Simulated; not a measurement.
Band offsets of HgS less CdS at a (111) junction, both in the zinc blende type (CdS and HgS held in this type, which need not be the stable form) on the lattice of CdS, plain interfaces, from a 4/5 superlattice relaxed at PBE. Every level ran on that geometry; hybrids on coarser meshes.

Methods: PBE (plane waves to 420 eV, PAW); HSE06 (plane waves to 420 eV, PAW); HSE06 with spin-orbit coupling (plane waves to 420 eV, PAW). Geometries and values that name no level are of the first. Values not marked SOC have no spin–orbit coupling. Its k-point mesh 9×9×1, Fermi–Dirac width 0.01 eV. HSE06 ran on meshes of its own (6×6×2, 6×6×1); its edges and gaps are taken over the mesh and over extra points off it, mostly where PBE has its edges.

| level | valence offset (eV) | conduction offset (eV) | alignment |
|---|---|---|---|
| HSE06 | +0.63 | -1.10 | – |
| HSE06+SOC | +0.65 | -1.08 | type I |

**Question.** Why is there no PBE row?

**Answer.** PBE closes the gap, or all but closes it, in a layer or in the superlattice, so band counts don't tell its edges and its line-up can't be trusted.
